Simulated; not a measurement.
The parent structure is Au in the fcc (Cu type) structure (space group Fm-3m, No. 225; a = 4.0830 Å; relaxed with 0.1 eV smearing). Axes: x, y, z lie along the cube axes.

Computed with PBEsol, scalar-relativistic without spin-orbit coupling.

For the base:

- Pressure = 0.0 GPa
- Shortest interatomic distance = 288.7 pm

Now apply this change: compressive biaxial strain of 1.25 % in the plane normal to [111], as in epitaxy on a mismatched substrate; the out-of-plane cell vector and the atoms relax.

Task: What does the calculation give for the out-of-plane strain after the change?

Result: The out-of-plane strain amounts to +1.69 %.

Task: Estimate the effect on the pressure.

Result: The pressure (mean of the normal stresses, compression positive) goes from zero to 1.7 GPa.

Task: What does the calculation give for the energy relative to the base after the change?

Result: The energy goes up by 3.2 meV/atom.

Task: What does the calculation give for the shortest interatomic distance after the change?

Result: The shortest interatomic distance decreases by 3.6 pm, from 288.7 pm to 285.1 pm.

No phonon test of stability was made.
